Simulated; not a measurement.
Functionals compared on H on the 1x1 (100) surface of rock-salt TiN (cut with top plane N + Ti), one in a 2x2 cell, started at the site 'bridge N-Ti (span 2.1 Å)', in the program (plane waves, PAW). The structure was relaxed with PBE; the other rows are single points on it, each with its references at the same level. Cutoff 420 eV (500 eV for r2SCAN).

Host crystal: rock-salt TiN, a metal or without a clear band gap (PBE).

Model: 33-atom slab, 6.5 Å thick at the start under the adsorbate (thin: gaps and levels are the slab's own), 5x5x1 mesh, Fermi-Dirac 0.1 eV, dipole correction, 16 atoms held, the rest relaxed; symmetry of the start imposed; no spin, no spin-orbit, no U, no dispersion correction. At the end it is bonded to Ti. In PBE it is, or lies within 0.03 eV of, the lowest of the starts that converged. These notes are the PBE run's. Adsorption energies are against ½ H2(g). A negative adsorption energy means that the adsorbate is more stable on the surface than in its reference.

```
functional  adsorption energy (eV)  work function of the top face (eV)  change of the work function (eV)           rough cost of the single point
----------  ----------------------  ----------------------------------  --------------------------------  ---------------------------------------
PBE                           0.33                                4.45                              1.63                                        –
RPBE                             …                                   …                                 …             very roughly 90 core-seconds
r2SCAN                        0.16                                4.39                              1.67  about 3.0 core-minutes (a rough figure)
```

**Question.** Fill in the missing entries.

**Answer.** 
- RPBE, adsorption energy (eV): 0.36
- RPBE, work function of the top face (eV): 4.30
- RPBE, change of the work function (eV): 1.67

The program is a code for electronic structure.
